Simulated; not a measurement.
Structure of amorphous silicon (Si₈₀) (periodic cell):

```
CELL_PARAMETERS angstrom
     11.60586    -0.08077    -0.20904
     -0.08077    11.77165     0.13155
     -0.20904     0.13155    11.84005
ATOMIC_POSITIONS crystal
  Si 0.27650 0.03657 0.03292
  Si 0.40888 0.19925 0.33098
  Si 0.27489 0.88156 0.30606
  Si 0.18840 0.46190 0.22492
  Si 0.21928 0.26536 0.27728
  Si 0.80077 0.22422 0.48912
  Si 0.43674 0.84807 0.77120
  Si 0.79416 0.38071 0.73209
  Si 0.50028 0.23814 0.50781
  Si 0.66933 0.97974 0.90377
  Si 0.28191 0.29228 0.83041
  Si 0.81190 0.07992 0.35809
  Si 0.96404 0.95691 0.40760
  Si 0.65688 0.36803 0.46954
  Si 0.25757 0.43317 0.55435
  Si 0.98900 0.69406 0.04170
  Si 0.61278 0.62352 0.55044
  Si 0.53179 0.50265 0.15373
  Si 0.26269 0.76332 0.69903
  Si 0.60285 0.43817 0.97046
  Si 0.07554 0.62544 0.49687
  Si 0.82177 0.01128 0.78427
  Si 0.23434 0.55680 0.39461
  Si 0.55324 0.62695 0.34548
  Si 0.49200 0.03549 0.81167
  Si 0.96082 0.99654 0.94395
  Si 0.83947 0.66303 0.90046
  Si 0.16024 0.26380 0.46648
  Si 0.36441 0.70725 0.37017
  Si 0.99493 0.35642 0.70636
  Si 0.54905 0.24878 0.02554
  Si 0.39543 0.15850 0.92885
  Si 0.09122 0.22181 0.82428
  Si 0.30720 0.47319 0.91258
  Si 0.68241 0.78010 0.95693
  Si 0.76575 0.33242 0.20217
  Si 0.25599 0.11745 0.57374
  Si 0.84134 0.14631 0.17222
  Si 0.57354 0.10964 0.64663
  Si 0.15728 0.74740 0.94497
  Si 0.88888 0.69843 0.71020
  Si 0.12782 0.05389 0.71887
  Si 0.38300 0.89764 0.14266
  Si 0.67128 0.09171 0.06809
  Si 0.74178 0.68259 0.29315
  Si 0.79610 0.54644 0.60699
  Si 0.73396 0.81922 0.14439
  Si 0.36283 0.28430 0.64289
  Si 0.00072 0.51489 0.14795
  Si 0.84452 0.50724 0.27594
  Si 0.65227 0.95751 0.36764
  Si 0.53241 0.96426 0.51566
  Si 0.06555 0.77059 0.62939
  Si 0.58305 0.94914 0.18138
  Si 0.07873 0.94793 0.24676
  Si 0.35548 0.02268 0.42866
  Si 0.57388 0.80586 0.62953
  Si 0.44906 0.53256 0.64365
  Si 0.79946 0.86713 0.63974
  Si 0.47998 0.54117 0.84273
  Si 0.80112 0.82934 0.42979
  Si 0.14265 0.12278 0.15314
  Si 0.33676 0.72648 0.04941
  Si 0.99338 0.95428 0.60234
  Si 0.89980 0.36622 0.04867
  Si 0.48804 0.72249 0.91982
  Si 0.15080 0.94637 0.89309
  Si 0.11268 0.51278 0.66625
  Si 0.76308 0.17881 0.68047
  Si 0.33319 0.53035 0.10454
  Si 0.92000 0.50300 0.46085
  Si 0.99348 0.18269 0.02285
  Si 0.39234 0.71146 0.56648
  Si 0.49055 0.42850 0.35924
  Si 0.97739 0.31829 0.51273
  Si 0.93238 0.87406 0.11043
  Si 0.55927 0.29922 0.21655
  Si 0.20128 0.61172 0.81325
  Si 0.79014 0.46462 0.90985
  Si 0.57089 0.37312 0.65454
```

Calculation: PBE, scalar-relativistic without spin-orbit coupling (plane waves to 420 eV, PAW). Neutral PBE cell, which sets geometry, pressure and energy: sampling: a 2×2×2 Γ-centred mesh; Fermi-Dirac width 0.05 eV; no spin polarisation.

A CHGNet melt-quench gave the starting glass, which DFT then relaxed. The hot cell started wider than the set density and was brought back towards it in steps. It is the lowest in DFT energy of 4 quenches. It is a model cell: composition and starting density were chosen by hand, and all elements were melted together. No dispersion term was used. Its density started from a set value of 2.35 and ended at 2.31 g/cm³. The quench (nominally 58 K/ps over its main leg) was far faster than any real one, so the model tends to hold more defects than a real film. Values belong to this one cell and scatter from quench to quench. Volume and shape were free in the relaxation.

**Question.** Give the pressure, the energy against reference phases and the spacing of the highest filled and lowest empty levels.

**Answer.** 
| Item | Value |
|---|---|
| Pressure on a 2×2×2 Γ-centred mesh | 0.01 GPa |
| Largest force and stress component on that mesh (the relaxation ran on one k-point at (1/4, 1/4, 1/4)) | 0.25 eV/Å and 0.2 GPa |
| Energy relative to silicon (lowest mix at this level among the phases computed, not always the ambient ones) | 25.3 kJ/mol of atoms |
| Gap on a 2×2×2 Γ-centred mesh (PBE) | within the smearing (under twice its width) |

**Question.** At PBE and the zone centre, how localised are the states just below and above the Fermi level (participation number: the atoms over which a state spreads)?

**Answer.** The highest filled state is spread over 41.5 atoms' worth, largest on Si80, with weights by element (charge in smoothed Voronoi cells) Si 1.00. The lowest empty state is spread over 34.1 atoms' worth, largest on Si18, with weights by element (charge in smoothed Voronoi cells) Si 1.00.

The levels at the Fermi energy are partly filled. A closed spacing in one fast-quenched cell at PBE doesn't show the material to be a metal.

Neighbours within Si-Si 2.70 Å count as bonded.

A PBE run started with 1 μB on atoms that lack a bond or may hold spare charge lost its moments; other starts weren't tried.
